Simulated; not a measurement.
Start from ZrSiO4 (space group I4_1/amd, No. 141; a = 6.6232 Å, c = 5.9891 Å).

Method: r2SCAN/PAW, no spin-orbit coupling, earlier PAW set.

Base values:

* **Shortest interatomic distance**: 1.624 Å
* **c/a ratio**: 0.904
* **Density**: 4.63 g/cm³

Modification: every Si is replaced by Pt, then cell and atoms are relaxed.

Tabulated Pauling electronegativity and covalent radius: Si 1.90, 1.11 Å; Pt 2.28, 1.36 Å.

How does this affect the shortest interatomic distance?

The shortest interatomic distance increases by 0.293 Å to 1.917 Å.

Predict the new c/a ratio.

The c/a ratio rises by 0.126 (0.904 → 1.030).

What does the calculation give for the density after the change?

The density rises by 3.08 g/cm³, from 4.63 g/cm³ to 7.71 g/cm³.

Whether these cells are dynamically stable was not tested. As relaxed here, ZrPtO4 is a hypothetical phase, not in the database extracts checked.
